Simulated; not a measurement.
## A computed series for MgTe: response to strain

Take MgTe in the wurtzite structure (space group P6_3mc, No. 186; a = 4.561 Å, c = 7.412 Å) as the base.

Strains are applied to the cell and any free atomic positions relax.

Calculations: PBEsol, PAW, 420 eV (spin-orbit coupling left out).

Candidates:
(a) isotropic strain +0.60 %
(b) isotropic strain +1.20 %
(c) isotropic strain +1.80 %
(d) isotropic strain +3.00 %
(e) isotropic strain +2.40 %

Notes on the quantities. energy relative to the base: free energy F.

### Question
Order them by energy relative to the base, lowest first.

### Answer
(a) isotropic strain +0.60 % (+1.2 meV/atom), (b) isotropic strain +1.20 % (+4.8 meV/atom), (c) isotropic strain +1.80 % (+10 meV/atom), (e) isotropic strain +2.40 % (+18 meV/atom), (d) isotropic strain +3.00 % (+28 meV/atom)

Stability against distortions was not tested.
